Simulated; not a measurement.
## Several settings converged on CsO₂ (I4mm, 3 atoms in the cell)

```xyz
3
Lattice="-2.1893 2.1893 3.6378 2.1893 -2.1893 3.6378 2.1893 2.1893 -3.6378" Properties=species:S:1:pos:R:3 pbc="T T T"
Cs     0.0000     0.0000     0.0500
O      0.0000     0.0000     4.3096
O      0.0000     0.0000     2.9660
```

Base method: PBEsol, default PAW files made with PBE (plane waves).

Base settings: basis.ecutwfc = 420 eV; kpoints.mp_grid.grid = 9 9 9; hamiltonian.xc = pbesol; hamiltonian.pseudopotentials = {kind: paw} (the program's default PAW files); scf.occupations.method = fermi_dirac; scf.occupations.width = 0.1 eV.

The count of work is k-points × plane waves × bands × iterations; it is no time. Core times come from one kind of shared machine, to one figure; runs under 30 s give none.

**The cutoff for other potential files**

Level: DFT, PBEsol, plane waves, harder PAW files (source: dft) made with PBE.

In this ladder: hamiltonian.pseudopotentials = {kind: paw, source: dft}.

The second cell is the first with its lattice scaled by 0.98.

The mesh stays at the base's, so the ladder's end is converged at best in this setting alone.

The first pressure column holds the program's estimate of the finite-basis (Pulay) stress, which hides part of the cutoff error; the other is without it.

Only quantities that move along the ladder and can be compared are tabulated.

```tsv
basis.ecutwfc	free energy less the last step's (meV/atom)	energy of the compressed cell less the first (meV/atom)	pressure (GPa)	pressure without the Pulay estimate (GPa)	largest difference of a force vector from the last step's (eV/Å)	count of work / last	core time / last (rough)
420 eV	1254.61	-9.01	-2.09	-33.42	0.665	0.11	–
510 eV	370.06	-4.46	-1.52	-13.86	0.220	0.14	–
650 eV	40.33	-1.58	-1.23	-3.35	0.050	0.21	–
790 eV	2.58	-1.77	-1.26	-1.45	0.006	0.27	0.3
930 eV	0.46	-1.81	-1.26	-1.27	0.001	0.35	–
1115 eV	0.29	-1.81	-1.26	-1.27	0.001	0.46	0.6
1395 eV	0.12	-1.82	-1.26	-1.27	0.000	0.65	0.8
1860 eV	0.00	-1.82	-1.26	-1.26	0.000	1.0	1
```

Coarsest basis.ecutwfc that holds the pressure within 0.1 GPa of the last step, with all finer ones: 650 eV, at 0.21 of the last step's count of work; the step before is off by 0.25 GPa.

Coarsest basis.ecutwfc that holds the free energy within 2 meV/atom of the last step, with all finer ones: 930 eV, at 0.35 of the last step's count of work; the step before is off by 2.6 meV/atom.

Coarsest basis.ecutwfc that holds the pressure without the Pulay estimate within 0.5 GPa of the last step, with all finer ones: 790 eV, at 0.27 of the last step's count of work and about 0.3 of the last step's time; the step before is off by 2.1 GPa.

The energy difference between the two cells stays within 1 meV/atom of the last step's from 650 eV on, the total only from 930 eV on: much of the error is common to both cells and cancels.

At the lowest cutoff the pressure without the Pulay estimate lies 32.2 GPa under the last step's, the usual sign of Pulay stress in an incomplete plane-wave basis.

**The density cutoff**

The mesh stays at the base's, so the ladder's end is converged at best in this setting alone.

Only quantities that move along the ladder and can be compared are tabulated.

```csv
basis.ecutrho_ratio,free energy less the last step's (meV/atom),pressure (GPa),largest difference of a force vector from the last step's (eV/Å)
2,-4.64,-0.88,0.012
3,0.10,-1.29,0.000
4,0.00,-1.28,0.000
5,0.00,-1.28,0.000
6,0.00,-1.28,0.000
8,0.00,-1.28,0.000
10,0.00,-1.28,0.000
12,0.00,-1.28,0.000
16,0.00,-1.28,0.000
```

Coarsest basis.ecutrho_ratio that holds the free energy within 0.5 meV/atom of the last step, with all finer ones: 3; the step before is off by 4.6 meV/atom.

Coarsest basis.ecutrho_ratio that holds the forces within 0.01 eV/Å of the last step, with all finer ones: 3; the step before is off by 0.012 eV/Å.

Coarsest basis.ecutrho_ratio that holds the pressure within 0.2 GPa of the last step, with all finer ones: 3; the step before is off by 0.41 GPa.

**The relaxed cell against the cutoff**

On CsO₂ (I4/mmm, 3 atoms in the cell): atoms on their sites.

In this ladder: relax = cell and atoms.

The mesh stays at the base's, so the ladder's end is converged at best in this setting alone.

Only quantities that move along the ladder and can be compared are tabulated.

| basis.ecutwfc | relaxed volume (Å³/atom) | relaxation steps |
|---|---|---|
| 210 eV | 22.100 | 74 |
| 250 eV | 22.846 | 38 |
| 295 eV | 22.219 | 20 |
| 355 eV | 22.374 | 12 |
| 420 eV | 22.363 | 7 |
| 505 eV | 22.356 | 5 |
| 630 eV | 22.357 | 5 |
| 840 eV | 22.354 | 5 |

Coarsest basis.ecutwfc that holds the relaxed volume within 0.045 Å³/atom of the last step, with all finer ones: 355 eV; the step before is off by 0.13 Å³/atom.

At the lowest cutoff the cell relaxes to a volume 1.1 % smaller than at the highest. The program relaxes on a stress corrected for the finite basis.

On the base run: the starting cell comes from a database of computed structures (which also holds hypothetical and non-ambient phases and stackings), without a prior relaxation at this level. Its lattice was rescaled by up to half a per cent. One atom was moved a little off its site on purpose. No starting magnetic moments were set, though each superoxide ion (O₂⁻) has an unpaired electron: the ladders show convergence with the settings, and their pressures and volumes needn't be those of the magnetic ground state.

Keys are those of the program.
